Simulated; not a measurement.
Consider F vacancy in MgF2 (Pnnm), charge state +1. Level of theory: PBE, PAW (plane waves to 420 eV).

Settings: 72 host sites, the relaxed PBE lattice, the Γ point alone, smearing 0.01 eV, spin-restricted, no image-charge correction. Energies are static. The charge state is imposed; whether it is stable for some Fermi level was not computed. Forms of the defect that were not tried may lie lower.

Barriers: single points on a 2×2×2 k-point mesh shifted by half a step at the bands' geometries.

The step: one F atom jumps into the vacancy from a nearby F site. Atoms about the jump, Cartesian Å from the middle of the jump, before and after:

```json
[
 {"atom": "F1", "x0": "0.00", "y0": "0.00", "z0": "1.51", "x1": "0.00", "y1": "0.00", "z1": "-1.51"},
 {"atom": "Mg2", "x0": "1.03", "y0": "-1.03", "z0": "0.16", "x1": "1.03", "y1": "-1.03", "z1": "-0.16"},
 {"atom": "Mg3", "x0": "-1.43", "y0": "1.44", "z0": "1.54", "x1": "-1.64", "y1": "1.65", "z1": "1.55"},
 {"atom": "Mg4", "x0": "-1.64", "y0": "1.65", "z0": "-1.55", "x1": "-1.43", "y1": "1.44", "z1": "-1.54"},
 {"atom": "F5", "x0": "-2.31", "y0": "0.51", "z0": "-0.07", "x1": "-2.31", "y1": "0.51", "z1": "0.07"},
 {"atom": "F6", "x0": "-0.50", "y0": "2.31", "z0": "-0.07", "x1": "-0.50", "y1": "2.31", "z1": "0.07"},
 {"atom": "F7", "x0": "2.26", "y0": "0.52", "z0": "-0.03", "x1": "2.26", "y1": "0.52", "z1": "0.03"},
 {"atom": "F8", "x0": "-0.51", "y0": "-2.26", "z0": "-0.03", "x1": "-0.51", "y1": "-2.26", "z1": "0.03"},
 {"atom": "F9", "x0": "1.72", "y0": "-1.71", "z0": "-1.55", "x1": "1.87", "y1": "-1.87", "z1": "-1.65"},
 {"atom": "F10", "x0": "1.87", "y0": "-1.87", "z0": "1.65", "x1": "1.72", "y1": "-1.71", "z1": "1.55"},
 {"atom": "F11", "x0": "-2.31", "y0": "0.51", "z0": "-3.03", "x1": "-2.35", "y1": "0.52", "z1": "-3.09"},
 {"atom": "F12", "x0": "-2.35", "y0": "0.52", "z0": "3.09", "x1": "-2.31", "y1": "0.51", "z1": "3.03"},
 {"atom": "F13", "x0": "-0.50", "y0": "2.31", "z0": "-3.03", "x1": "-0.52", "y1": "2.36", "z1": "-3.09"},
 {"atom": "F14", "x0": "-0.52", "y0": "2.36", "z0": "3.09", "x1": "-0.50", "y1": "2.31", "z1": "3.03"},
 {"atom": "F15", "x0": "-2.89", "y0": "-1.82", "z0": "-1.55", "x1": "-2.87", "y1": "-1.80", "z1": "-1.53"},
 {"atom": "F16", "x0": "-2.87", "y0": "-1.80", "z0": "1.53", "x1": "-2.89", "y1": "-1.82", "z1": "1.55"},
 {"atom": "F17", "x0": "1.80", "y0": "2.88", "z0": "1.53", "x1": "1.83", "y1": "2.90", "z1": "1.55"},
 {"atom": "F18", "x0": "1.83", "y0": "2.90", "z0": "-1.55", "x1": "1.80", "y1": "2.88", "z1": "-1.53"},
 {"atom": "Mg19", "x0": "1.03", "y0": "-1.03", "z0": "-3.25", "x1": "0.88", "y1": "-0.88", "z1": "-3.09"},
 {"atom": "Mg20", "x0": "0.88", "y0": "-0.88", "z0": "3.09", "x1": "1.03", "y1": "-1.03", "z1": "3.25"},
 {"atom": "Mg21", "x0": "-3.81", "y0": "-0.89", "z0": "0.00", "x1": "-3.81", "y1": "-0.89", "z1": "0.00"},
 {"atom": "Mg22", "x0": "0.90", "y0": "3.81", "z0": "0.00", "x1": "0.90", "y1": "3.81", "z1": "0.00"},
 {"atom": "F23", "x0": "2.25", "y0": "0.52", "z0": "-3.07", "x1": "2.31", "y1": "0.54", "z1": "-3.09"},
 {"atom": "F24", "x0": "2.31", "y0": "0.54", "z0": "3.09", "x1": "2.25", "y1": "0.52", "z1": "3.07"},
 {"atom": "F25", "x0": "-0.52", "y0": "-2.26", "z0": "-3.07", "x1": "-0.53", "y1": "-2.31", "z1": "-3.09"},
 {"atom": "F26", "x0": "-0.53", "y0": "-2.31", "z0": "3.09", "x1": "-0.52", "y1": "-2.26", "z1": "3.07"}
]
```

Question: Where do these atoms stand at the saddle point, and how high is it?

Answer: 
```
atom      x      y      z
----  -----  -----  -----
F1    -0.27   0.28   0.00
Mg2    1.07  -1.06   0.00
Mg3   -1.53   1.54   1.45
Mg4   -1.53   1.54  -1.45
F5    -2.67   0.73   0.00
F6    -0.72   2.68   0.00
F7     2.39   0.46   0.00
F8    -0.45  -2.38   0.00
F9     1.79  -1.78  -1.62
F10    1.79  -1.78   1.62
F11   -2.26   0.48  -3.02
F12   -2.26   0.48   3.02
F13   -0.47   2.27  -3.02
F14   -0.47   2.27   3.02
F15   -2.87  -1.79  -1.51
F16   -2.87  -1.79   1.51
F17    1.79   2.88   1.51
F18    1.79   2.88  -1.51
Mg19   1.01  -1.00  -3.21
Mg20   1.01  -1.00   3.21
Mg21  -3.86  -0.86   0.00
Mg22   0.87   3.88   0.00
F23    2.24   0.54  -3.07
F24    2.24   0.54   3.07
F25   -0.52  -2.23  -3.07
F26   -0.52  -2.23   3.07
```
It lies 1.17 eV above the start and 1.17 eV above the end. The saddle point's order was not checked, and it lies on a symmetry element of the cell, where a band can be held.
